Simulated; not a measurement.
**LaB6 (0 0 1) on rock-salt MgO (0 0 1) (film strained to the substrate, started from cuts of the bulks and a machine-learned relaxation; slabs Mg16O16 and La2B16, which can lie off the formulas)**

A periodic stack without vacuum, LaB6 (0 0 1) on rock-salt MgO (0 0 1) (film strained to the substrate, started from cuts of the bulks and a machine-learned relaxation; slabs Mg16O16 and La2B16, which can lie off the formulas): substrate slab Mg16O16, film La2B16, surface cells [[0, -1], [2, 1]] and [[0, 1], [-1, 0]], film strained by +2.4 and +2.4 %, outermost planes MgO/MgO and B/B as cut, which need not be the usual terminations and can put a slab off its formula.

The start was prepared with a machine-learned potential, and the result is one local minimum, with the in-plane cell held and forces under 0.04 eV/Å; the film can end far from its bulk form.

Calculation: PBE (plane waves to 420 eV, PAW). Spin–orbit coupling is left out; the runs are not spin-polarised; PBE gaps are too small against experiment. Its k-point mesh 6×6×1, Fermi–Dirac width 0.05 eV.

| Property | Result |
|---|---|
| interface area | 18.1 Å² |
| period | 29.07 Å |
| heights between the nearest atoms of the two slabs at the two interfaces | 3.00 and 2.97 Å |
| hole barrier (PBE) | 0.14 eV |
| electron barrier (PBE) | 4.32 eV |

```yaml
crystal:
  lattice:
    - [4.25359, 0.00015, 0.02216]
    - [0.00002, 4.25356, -0.02530]
    - [-0.20123, 0.19104, 29.06542]
  atoms:
    - { symbol: Mg, position: [0.98235, 0.93107, 0.12766] }
    - { symbol: Mg, position: [0.48232, 0.43109, 0.12767] }
    - { symbol: Mg, position: [0.48108, 0.93101, 0.05453] }
    - { symbol: Mg, position: [0.98169, 0.43163, 0.05451] }
    - { symbol: Mg, position: [0.98429, 0.93055, 0.27423] }
    - { symbol: Mg, position: [0.48428, 0.43057, 0.27423] }
    - { symbol: Mg, position: [0.48336, 0.93087, 0.20097] }
    - { symbol: Mg, position: [0.98328, 0.43080, 0.20097] }
    - { symbol: Mg, position: [0.98603, 0.92997, 0.42076] }
    - { symbol: Mg, position: [0.48609, 0.42992, 0.42076] }
    - { symbol: Mg, position: [0.48520, 0.93026, 0.34750] }
    - { symbol: Mg, position: [0.98521, 0.43027, 0.34750] }
    - { symbol: Mg, position: [0.98787, 0.92894, 0.56720] }
    - { symbol: Mg, position: [0.48719, 0.42961, 0.56713] }
    - { symbol: Mg, position: [0.48683, 0.92963, 0.49410] }
    - { symbol: Mg, position: [0.98681, 0.42961, 0.49406] }
    - { symbol: O, position: [0.48240, 0.93113, 0.12782] }
    - { symbol: O, position: [0.98227, 0.43101, 0.12782] }
    - { symbol: O, position: [0.98103, 0.93163, 0.05435] }
    - { symbol: O, position: [0.48170, 0.43096, 0.05434] }
    - { symbol: O, position: [0.48429, 0.93057, 0.27423] }
    - { symbol: O, position: [0.98427, 0.43055, 0.27423] }
    - { symbol: O, position: [0.98336, 0.93079, 0.20101] }
    - { symbol: O, position: [0.48328, 0.43087, 0.20101] }
    - { symbol: O, position: [0.48602, 0.92992, 0.42069] }
    - { symbol: O, position: [0.98608, 0.42998, 0.42069] }
    - { symbol: O, position: [0.98519, 0.93027, 0.34746] }
    - { symbol: O, position: [0.48521, 0.43026, 0.34746] }
    - { symbol: O, position: [0.48787, 0.92965, 0.56732] }
    - { symbol: O, position: [0.98718, 0.42896, 0.56739] }
    - { symbol: O, position: [0.98675, 0.92968, 0.49387] }
    - { symbol: O, position: [0.48687, 0.42956, 0.49386] }
    - { symbol: La, position: [0.72432, 0.17784, 0.73011] }
    - { symbol: B, position: [0.23895, 0.37513, 0.67067] }
    - { symbol: B, position: [0.20921, 0.98079, 0.67075] }
    - { symbol: B, position: [0.52637, 0.66397, 0.67072] }
    - { symbol: B, position: [0.92065, 0.69347, 0.67072] }
    - { symbol: B, position: [0.22375, 0.67750, 0.71160] }
    - { symbol: B, position: [0.22378, 0.67656, 0.76903] }
    - { symbol: La, position: [0.72446, 0.17617, 0.89258] }
    - { symbol: B, position: [0.22406, 0.37842, 0.81146] }
    - { symbol: B, position: [0.22407, 0.97430, 0.81145] }
    - { symbol: B, position: [0.52210, 0.67636, 0.81146] }
    - { symbol: B, position: [0.92615, 0.67635, 0.81144] }
    - { symbol: B, position: [0.22453, 0.67616, 0.85387] }
    - { symbol: B, position: [0.22506, 0.67610, 0.91130] }
    - { symbol: B, position: [0.20958, 0.37300, 0.95219] }
    - { symbol: B, position: [0.24066, 0.97868, 0.95221] }
    - { symbol: B, position: [0.52822, 0.69126, 0.95219] }
    - { symbol: B, position: [0.92254, 0.66025, 0.95221] }
```
